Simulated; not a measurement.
Consider this model of amorphous Hf$_{10}$Al$_{10}$O$_{35}$. The frame is taken from the quench, at a set temperature of 300 K (mean kinetic temperature of the stretch 331 K), run with the CHGNet potential and a short-range wall. O atoms were pushed apart under 1.9 Å during the dynamics, to hinder bonds among them. The volume is set by the preparation, not predicted. It is a model cell: composition and starting density were chosen by hand, and all elements were melted together. The stretch lasted under a few ps.

```
Al2Hf2O7
1.0
    8.74282     0.00000     0.00000
    0.00000     8.74282     0.00000
    0.00000     0.00000     8.74282
Hf Al O
10 10 35
Direct
  0.09421   0.95734   0.00644
  0.84586   0.01769   0.36016
  0.15799   0.79219   0.59820
  0.82688   0.32184   0.03077
  0.44759   0.61800   0.04275
  0.87829   0.69559   0.10065
  0.66897   0.56651   0.38528
  0.01226   0.46376   0.51023
  0.80372   0.85661   0.70455
  0.60485   0.37532   0.68566
  0.46286   0.01329   0.94656
  0.49585   0.00682   0.56858
  0.12013   0.56220   0.86189
  0.24877   0.18927   0.70708
  0.17304   0.15723   0.38980
  0.34305   0.50280   0.40019
  0.22184   0.24861   0.02961
  0.48241   0.69926   0.69406
  0.54796   0.20507   0.23505
  0.50474   0.84540   0.29379
  0.47898   0.18637   0.05322
  0.91282   0.56969   0.32595
  0.01307   0.93591   0.79405
  0.52191   0.38123   0.32722
  0.70805   0.01552   0.57588
  0.26893   0.45410   0.01993
  0.00443   0.62698   0.69342
  0.68436   0.69554   0.59999
  0.78097   0.79673   0.93548
  0.96267   0.87724   0.51673
  0.51322   0.92072   0.78053
  0.97410   0.19938   0.42439
  0.20960   0.35455   0.41257
  0.53634   0.54807   0.83850
  0.45372   0.19875   0.67415
  0.18241   0.62392   0.45656
  0.21626   0.10845   0.19682
  0.74313   0.28421   0.83602
  0.45914   0.84918   0.07899
  0.02523   0.20782   0.01584
  0.14907   0.35814   0.72325
  0.49368   0.05182   0.36049
  0.26686   0.09183   0.89184
  0.47133   0.52957   0.55706
  0.70301   0.81281   0.30003
  0.10082   0.72777   0.01815
  0.41584   0.82063   0.51949
  0.76662   0.40502   0.53620
  0.28065   0.69553   0.77384
  0.44129   0.64785   0.28075
  0.95093   0.93114   0.18398
  0.74682   0.19220   0.21054
  0.67088   0.54581   0.12587
  0.23495   0.05264   0.55709
  0.93968   0.50526   0.98419
```

These are PBE, scalar-relativistic without spin-orbit coupling (plane waves to 420 eV, PAW) values and carry that method's errors. Sampling: one k-point at (1/4, 1/4, 1/4); Fermi-Dirac width 0.02 eV; no spin polarisation.

Question: What static pressure (without the ions' kinetic part) does the frame have on this sampling and cutoff?

Answer: 0.66 GPa

Question: Give the DFT forces beside those of the CHGNet potential, and the mean absolute difference of the components.

Answer: 
```tsv
atom	Fx	Fy	Fz	Fx CHGNet	Fy CHGNet	Fz CHGNet
Hf1	-0.75	0.46	-0.33	-0.80	0.59	-0.19
Hf2	-1.07	0.79	1.88	-0.40	0.69	1.43
Hf3	0.60	2.40	0.45	0.35	1.91	0.33
Hf4	0.15	-0.52	0.57	-0.07	-0.68	0.56
Hf5	1.03	-2.03	-0.88	0.77	-1.66	-0.69
Hf6	-1.03	-0.13	2.03	-0.70	-0.11	1.58
Hf7	0.97	-0.14	-0.39	0.72	-0.27	-0.37
Hf8	-0.35	-1.56	-0.05	-0.25	-1.06	-0.23
Hf9	1.21	-0.25	1.16	1.30	-0.29	0.66
Hf10	-0.79	-0.37	1.08	-0.79	-0.24	1.01
Al11	-0.27	0.44	0.60	-0.46	0.30	0.78
Al12	-0.02	1.10	1.15	0.01	0.91	0.96
Al13	0.07	-0.61	0.52	0.07	-0.31	0.60
Al14	0.43	-0.10	-0.37	0.65	-0.20	-0.17
Al15	-0.44	0.25	-0.83	-0.51	0.05	-0.77
Al16	0.98	-0.28	0.18	0.87	0.05	0.09
Al17	1.39	0.81	1.90	1.30	0.52	1.63
Al18	-0.11	0.06	-1.17	-0.21	-0.02	-0.73
Al19	-0.21	0.41	1.32	-0.09	0.41	1.22
Al20	-1.22	1.37	0.55	-1.15	1.08	0.39
O21	-0.16	-0.30	-1.22	-0.25	-0.31	-1.16
O22	-1.18	-0.38	0.30	-1.12	-0.41	0.33
O23	0.78	0.22	0.40	0.54	0.15	0.46
O24	-1.10	-0.33	-0.02	-0.84	-0.13	0.15
O25	-0.67	0.98	-1.04	-0.60	0.83	-0.82
O26	-0.08	0.08	-0.30	-0.02	0.10	-0.36
O27	-0.24	-0.15	-0.03	-0.21	-0.38	-0.17
O28	-0.05	-0.06	0.28	-0.11	-0.25	0.25
O29	-0.66	0.72	-1.06	-0.50	0.57	-0.82
O30	-0.71	0.06	-1.17	-0.71	0.25	-0.91
O31	0.69	-1.33	-1.24	0.71	-1.23	-1.23
O32	0.44	-0.47	0.03	0.23	-0.59	0.02
O33	0.36	-0.30	-0.34	0.37	-0.28	-0.23
O34	0.15	0.56	0.39	0.16	0.57	0.19
O35	0.41	0.24	-0.51	0.39	0.41	-0.53
O36	0.17	-0.25	-0.86	0.20	-0.23	-0.59
O37	0.31	0.00	-0.26	0.33	0.06	-0.14
O38	-0.28	-0.65	-0.07	-0.37	-0.39	-0.01
O39	-0.58	1.03	0.09	-0.35	0.80	0.09
O40	-1.17	0.00	-0.56	-1.07	-0.08	-0.66
O41	-0.64	1.20	0.49	-0.74	1.05	0.29
O42	0.34	-0.75	-0.70	0.29	-0.60	-0.60
O43	0.24	-0.19	-0.09	0.15	-0.05	-0.15
O44	-0.40	-0.13	0.27	-0.23	-0.26	0.25
O45	-0.06	-0.62	-0.05	0.13	-0.55	-0.02
O46	0.89	0.04	-0.13	0.68	0.10	0.02
O47	-0.05	0.38	0.00	0.00	0.38	-0.01
O48	0.98	0.47	-0.70	0.84	0.70	-0.65
O49	0.44	-0.43	1.05	0.35	-0.42	0.84
O50	-0.64	-0.03	-0.09	-0.50	-0.12	-0.07
O51	0.52	-1.06	-1.06	0.33	-0.97	-0.91
O52	0.19	-0.75	0.37	0.25	-0.67	0.31
O53	0.04	-0.08	-0.33	0.07	-0.05	-0.28
O54	-0.40	-0.33	-0.26	-0.42	-0.26	-0.20
O55	1.56	0.55	-0.96	1.42	0.58	-0.77
```
(forces in eV/Å)
Mean absolute difference 0.132 eV/Å against an r.m.s. DFT component of 0.74 eV/Å.
